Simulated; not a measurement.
Functionals compared on F on monolayer 1H MoS2, one in a 3x3 cell, started at the site 'over Mo at depth 1.6 Å', in the program (plane waves, PAW). The structure was relaxed with PBE, in which F left the site over Mo and ended bonded to one S atom, 1.85 Å away; the other rows are single points on it, each with its references at the same level. Cutoff 420 eV (500 eV for r2SCAN). The points keep PBE's geometry, so the relaxation of a polaron and the settling of charge on one site are left out. All rows used the same 2x2x1 mesh.

Host crystal: monolayer 1H MoS2, with a band gap (PBE, scalar-relativistic without spin-orbit coupling).

Model: 28-atom slab, 2x2x1 mesh, Fermi-Dirac 0.01 eV, dipole correction, 1 atoms held, the rest relaxed; no symmetry held; spin-polarised, ending with about 1.0 μB a cell; orders that need a larger cell were not tried, no spin-orbit, no U, no dispersion correction. It is one chosen start, not shown to be the lowest state of the adsorbate. These notes are the PBE run's. r2SCAN: The program's check for a lower electronic state was not made. HSE06: The program's check for a lower electronic state was not made. Adsorption energies are against ½ F2(g). A negative adsorption energy means that the adsorbate is more stable on the surface than in its reference.

```json
[
 {"functional": "PBE", "adsorption energy (eV)": "-0.47", "magnetic moment of the cell (μB)": "1.00"},
 {"functional": "RPBE", "adsorption energy (eV)": "-0.35", "magnetic moment of the cell (μB)": "1.00"},
 {"functional": "r2SCAN", "adsorption energy (eV)": "-0.45", "magnetic moment of the cell (μB)": "1.00"},
 {"functional": "HSE06", "adsorption energy (eV)": "-0.27", "magnetic moment of the cell (μB)": "1.00"}
]
```

The program is a quantum-chemistry and plane-wave code.
